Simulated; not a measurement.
**A computed series for BaTe: response to strain**

Start from BaTe in the rock salt structure (space group Fm-3m, No. 225; a = 7.064 Å). Axes: x, y, z lie along the cube axes.

Strains are applied to the cell and any free atomic positions relax; under biaxial strain the out-of-plane vector relaxes too.

Level of theory: plane-wave PAW DFT at the PBE level (unnamed code 420 eV), without spin-orbit coupling.

| change | band gap | ratio −ε⊥/ε∥ | gap character |
|---|---|---|---|
| base | 1.66 eV | – | – |
| biaxial strain −2.50 %, plane normal [001], relaxed out of plane | 1.54 eV | 0.29 | indirect, Γ → M |
| biaxial strain −2.00 %, plane normal [001], relaxed out of plane | 1.57 eV | 0.29 | indirect, Γ → M |
| biaxial strain −1.50 %, plane normal [001], relaxed out of plane | 1.59 eV | 0.29 | indirect, Γ → X |
| biaxial strain +0.50 %, plane normal [001], relaxed out of plane | 1.66 eV | – | indirect, Γ → M |
| biaxial strain +1.00 %, plane normal [001], relaxed out of plane | 1.67 eV | 0.28 | indirect, Γ → M |
| biaxial strain +1.50 %, plane normal [001], relaxed out of plane | 1.68 eV | 0.28 | indirect, Γ → M |
| biaxial strain +2.00 %, plane normal [001], relaxed out of plane | 1.68 eV | 0.28 | indirect, Γ → M |
| biaxial strain +2.50 %, plane normal [001], relaxed out of plane | 1.69 eV | 0.28 | indirect, Γ → M |
| biaxial strain +3.00 %, plane normal [001], relaxed out of plane | 1.69 eV | 0.28 | indirect, Γ → M |

Spin-orbit coupling, missing from the scalar runs, can matter with Te. No phonon test of stability was made. k-point labels follow each cell's own Brillouin zone.
